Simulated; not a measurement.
Unnamed-code run on CaPd (P4mm, 2 atoms in the cell): self-consistent single point.

Method of the run: LDA (PW92), default PAW files made with PBE (plane waves; the unnamed code).

```yaml
crystal:
  lattice:
    - [3.51621, 0.00000, 0.00000]
    - [0.00000, 3.51621, 0.00000]
    - [0.00000, 0.00000, 3.51621]
  atoms:
    - { symbol: Ca, position: [0.00000, 0.00000, 0.01422] }
    - { symbol: Pd, position: [0.50000, 0.50000, 0.50000] }
```

Reference input (self-consistent single point, DFT, LDA (PW92), plane waves, default PAW files made with PBE): basis.ecutwfc = 30.9 Ry; kpoints.mp_grid.grid = 9 9 9; hamiltonian.xc = lda; hamiltonian.pseudopotentials = {kind: paw} (the program's default PAW files); scf.occupations.method = fermi_dirac; scf.occupations.width = 0.0073 Ry. This run's input differs from it in these lines:

Unnamed-code input:
```diff
@@ -11,3 +11,3 @@
 kpoints:
-  mp_grid: { grid: [9, 9, 9] }
+  mp_grid: { grid: [7, 7, 7] }
 hamiltonian:
@@ -16,3 +16,3 @@
 scf:
-  occupations: { method: fermi_dirac, width: 0.0073 Ry }
+  occupations: { method: fermi_dirac, width: 0.0015 Ry }
 output:
```

Output, abridged:

```
SCF iter   1: F=—  HF=-8618.484992 eV  |F-HF|=—  |Δ(HF+E_count)|=         —  Δρ=1.30e-2  dr2=8.40e-2  ethr=1.77e-3  ⟨swp⟩=7.0  Hψ=4010  notcnv=0
all-band conjugate gradients solve this SCF's bands
preconditioner: auto → Resta (q_TF=auto, 2.535 Å⁻¹)
SCF iter   2: F=—  HF=-8618.468408 eV  |F-HF|=—  |Δ(HF+E_count)|=   1.66e-2  Δρ=5.86e-3  dr2=1.88e-2  ethr=3.00e-4  ⟨swp⟩=2.0  Hψ=1195  notcnv=0
SCF iter   3: F=—  HF=-8618.465357 eV  |F-HF|=—  |Δ(HF+E_count)|=   3.05e-3  Δρ=1.66e-3  dr2=1.01e-3  ethr=6.71e-5  ⟨swp⟩=2.0  Hψ=1107  notcnv=0
SCF iter   4: F=—  HF=-8618.465209 eV  |F-HF|=—  |Δ(HF+E_count)|=   1.48e-4  Δρ=4.55e-4  dr2=1.38e-4  ethr=3.60e-6  ⟨swp⟩=2.0  Hψ=1116  notcnv=0
SCF iter   5: F=—  HF=-8618.465191 eV  |F-HF|=—  |Δ(HF+E_count)|=   1.77e-5  Δρ=2.04e-4  dr2=2.98e-5  ethr=4.94e-7  ⟨swp⟩=1.0  Hψ=720  notcnv=0
SCF iter   6: F=—  HF=-8618.465192 eV  |F-HF|=—  |Δ(HF+E_count)|=   1.06e-6  Δρ=5.00e-5  dr2=1.98e-6  ethr=1.06e-7  ⟨swp⟩=1.6  Hψ=752  notcnv=0
SCF iter   7: F=-8618.465192 eV  HF=-8618.465192 eV  |F-HF|=6.74e-9  |Δ(HF+E_count)|=   2.61e-7  Δρ=2.94e-6  dr2=8.07e-9  ethr=3.57e-10  ⟨swp⟩=3.1  Hψ=2558  notcnv=0
SCF 1 converged in 7 iterations: F = -8618.465192 eV  dr2 = 8.07e-9
Free energy (F): -8618.465192 eV
Internal energy: -8618.464773 eV  (E = F + TS)
E sigma→0 (E₀):  -8618.464983 eV
Entropy (-TS):   -0.000419 eV (-0.209 meV/atom)
Fermi energy:    11.341452 eV
--- Forces (eV/Å), atoms counted from 1 ---
  atom   1  Ca    -0.00000000     0.00000000    -0.10702611
  atom   2  Pd     0.00000000     0.00000000     0.10703177
--- Stress (GPa, compression-positive) ---
       -5.878112       0.000000       0.000000
        0.000000      -5.878112       0.000000
        0.000000       0.000000      -5.892240
  P = ⅓ Tr σ = -5.8828 GPa (-58.828 kbar)
  The stress holds the Pulay correction. Without it, at fixed plane waves, as pw.x and ABINIT print it: P = -5.8944 GPa
```

The run converged in 7 iterations. Against the reference run the free energy falls by 2.3 meV/atom, the pressure goes from -5.41 to -5.88 GPa and the largest force hardly changes (0.104 to 0.107 eV/Å). These shifts come from the sampling, not from the material: CaPd is a metal, but the 7×7×7 mesh misses its band overlap and shows a false gap of about 0.11 eV, so the program even picks a preconditioner meant for insulators (Resta). So narrow a smearing needs a denser mesh, and this run's pressure and energy aren't converged in k-points.

The starting cell comes from a database of computed structures (which also holds hypothetical and non-ambient phases and stackings), without a prior relaxation at this level. Its lattice was rescaled by up to half a per cent. One atom was moved a little off its site on purpose. Spin polarisation is off. With a pressure of about -6 GPa the cell is away from its equilibrium volume at this level. The unnamed code's pressure includes its estimate of the finite-basis (Pulay) stress.
